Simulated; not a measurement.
The reference is GaN in the wurtzite structure (space group P6_3mc, No. 186; a = 3.183 Å, c = 5.185 Å).

The other end (x = 1) is GaP in the wurtzite structure (space group P6_3mc, No. 186; a model cell, its experimental status unchecked): 20.10 Å³/atom, gap 1.29 eV; this end may not be an ambient phase.

All numbers come from PBEsol/PAW, no spin-orbit coupling.

Before the change:

- Volume per atom = 11.37 Å³

Modification: P replaces 50.0 % of the N, ordered in a cell of 8 atoms (starting symmetry Cm) and fully relaxed.

Starting cell:

```yaml
crystal:
  lattice:
    - [-3.54646, 0.00000, 0.00000]
    - [0.00000, -6.14265, 0.00000]
    - [1.77323, 3.07132, 5.77811]
  atoms:
    - { symbol: Ga, position: [0.50045, 0.83379, 0.00091] }
    - { symbol: Ga, position: [0.00045, 0.33379, 0.00091] }
    - { symbol: Ga, position: [0.25045, 0.91712, 0.50091] }
    - { symbol: Ga, position: [0.75045, 0.41712, 0.50091] }
    - { symbol: P, position: [0.81215, 0.14548, 0.62429] }
    - { symbol: N, position: [0.31215, 0.64548, 0.62429] }
    - { symbol: P, position: [0.06215, 0.72881, 0.12429] }
    - { symbol: N, position: [0.56215, 0.22881, 0.12429] }
```

Problem. What happens to the volume per atom and mean first-shell distances?

Solution. The volume per atom goes up by 4.01 Å³ (11.37 Å³ → 15.38 Å³); the mean first-shell distances comes out as N–Ga 2.039 Å (shortest bond in the end compound 1.946 Å), P–Ga 2.286 Å (shortest bond in the end compound 2.352 Å).

Each cell is one ordered arrangement of few atoms, which overstates ordering effects compared with a random alloy. Stability against distortions was not tested. All final runs are without spin polarisation. This is not the structure that GaP has at room temperature and ambient pressure.
